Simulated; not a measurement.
# SnTe with two functionals, uniaxial stress, 1 GPa compression along z

Start from SnTe in the rock salt structure (space group Fm-3m, No. 225; a = 6.409 Å). Axes: x, y, z lie along the cube axes.

(Cell as relaxed with PBE.)

Levels (PAW): PBE (420 eV, scalar-relativistic without spin-orbit coupling); r2SCAN (500 eV, no spin-orbit coupling).

Each level relaxes its own structure.

| base | PBE | r2SCAN |
|---|---|---|
| volume per atom | 32.91 Å³ | 32.30 Å³ |
| lattice parameter a | 640.9 pm | 637.0 pm |
| band gap | 0.05 eV | 0.13 eV |

Modification: uniaxial stress, 1 GPa compression along z, with the cell and atoms free to relax against it.

```json
[
 {"quantity": "shortest interatomic distance", "PBE": "317.8 pm", "r2SCAN": "…"},
 {"quantity": "band gap", "PBE": "zero", "r2SCAN": "…"},
 {"quantity": "energy relative to the base (free energy F)", "PBE": "+0.8 meV/atom", "r2SCAN": "…"}
]
```

Task: Given the PBE results, estimate those of r2SCAN.

Result: 
- shortest interatomic distance, r2SCAN: 316.1 pm
- band gap, r2SCAN: 0.10 eV
- energy relative to the base (free energy F), r2SCAN: +0.7 meV/atom

PBE's shortest interatomic distance lies 1.7 pm above r2SCAN's (0.6 %); they disagree on the band gap. Neither level is exact; r2SCAN is the comparison here, not a measurement.

Spin-orbit coupling, missing from the scalar runs, can matter with Te. Load acts through the strain it causes; cell and atoms are relaxed under it. Beyond what the load breaks, stability against distortions was not tested. All final runs are without spin polarisation. Gaps under 0.05 eV, about the width of the smearing, are given as zero. A zero or small gap of SnTe can be the functional's error rather than a property of the material.
